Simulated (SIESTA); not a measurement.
A short convergence ladder for FeS (P4/nmm, 4 atoms in the cell)

```
FeS
1.0
    3.57449     0.00000     0.00000
    0.00000     3.57449     0.00000
    0.00000     0.00000     5.24198
Fe S
2 2
Direct
  0.50000   0.50000   0.00000
  0.00000   0.00000   0.00000
  0.50000   0.00000   0.23210
  0.00000   0.50000   0.76790
```

Base method: SIESTA with LDA PW92, numerical atomic orbitals DZP, PseudoDojo LDA standard norm-conserving potentials (rewritten from UPF to PSML).

Base settings: XC.functional = LDA; XC.authors = PW92; potentials = PseudoDojo LDA standard; PAO.BasisSize = DZP; PAO.EnergyShift = 0.01 Ry; MeshCutoff = 300 Ry; kgrid.MonkhorstPack = 4 4 3; OccupationFunction = MP; OccupationMPOrder = 0; ElectronicTemperature = 100 meV.

Core times come from one kind of shared machine, to one figure; runs under 30 s give none.

**The force threshold of a relaxation**

On FeS (P4mm, 4 atoms in the cell): one atom moved by 0.15 angstrom.

In this ladder: MD.TypeOfRun = CG; MD.Steps = 40.

The mesh stays at the base's, so the ladder's end is converged at best in this setting alone.

Only quantities that move along the ladder and can be compared are tabulated.

```tsv
MD.MaxForceTol	largest force left (eV/Å)	relaxation steps	core time / last (rough)
0.2 eV/Ang	0.0448	6	0.7
0.1 eV/Ang	0.0448	6	0.9
0.05 eV/Ang	0.0448	6	0.9
0.03 eV/Ang	0.0267	8	1
0.02 eV/Ang	0.0186	9	0.9
0.01 eV/Ang	0.0018	10	1
0.005 eV/Ang	0.0018	10	1
0.002 eV/Ang	0.0018	10	1
```

The thresholds from 0.2 to 0.05 eV/Ang stop at the same step with the same force left, so the difference between their times is machine noise. The count of relaxation steps is the better guide to cost here.

Coarsest MD.MaxForceTol that holds the largest force left within 0.01 eV/Å of the last step, with all finer ones: 0.01 eV/Ang; the step before is off by 0.017 eV/Å.

On the base run: the starting cell comes from a database of computed structures (which also holds hypothetical and non-ambient phases and stackings), without a prior relaxation at this level. Its lattice was rescaled by up to half a per cent. Spin polarisation is off, so a magnetic state, if there is one, cannot be reached. Values carry the incompleteness of an atom-centred basis. In the base run, with a pressure of about -9 GPa the cell is away from its equilibrium volume at this level. Without a gap this mesh is coarse (it stands for a supercell whose shortest vector is 14 Å).

Left out of this page: 1 run of the series failed or unconverged.
